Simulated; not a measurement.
rock salt MgS, (110) cell, strained to LaN (held in plane at the lattice of LaN): strain +1.53 and +1.51 % in plane, -0.78 % along the normal after relaxing.

```
CELL_PARAMETERS angstrom
      3.75491     0.00000     0.00000
      0.00000     5.30921     0.00000
      0.00000     0.00000     3.66919
ATOMIC_POSITIONS crystal
  Mg 0.00000 0.00000 0.00000
  S  0.00000 0.50000 0.00000
  Mg 0.50000 0.50000 0.50000
  S  0.50000 0.00000 0.50000
```

Methods: PBE (plane waves to 420 eV, PAW); r2SCAN (plane waves to 500 eV, PAW); HSE06 (plane waves to 420 eV, PAW). Geometries and values that name no level are of the first. Spin–orbit coupling is left out; PBE gaps are too small against experiment. Its k-point mesh 8×6×9, Fermi–Dirac width 0.01 eV. HSE06 ran on meshes of its own (5×4×6); its edges and gaps are taken over the mesh and over extra points off it, mostly where PBE has its edges.

All levels ran on one geometry.

| level | mesh | gap (eV) | valence edge over the mean potential (eV) | conduction edge (eV) |
|---|---|---|---|---|
| PBE | 8×6×9 | 2.60 | 3.33 | 5.93 |
| r2SCAN | 8×6×9 | 3.27 | 3.10 | 6.37 |
| HSE06 | 5×4×6 | 3.61 | 2.67 | 6.27 |
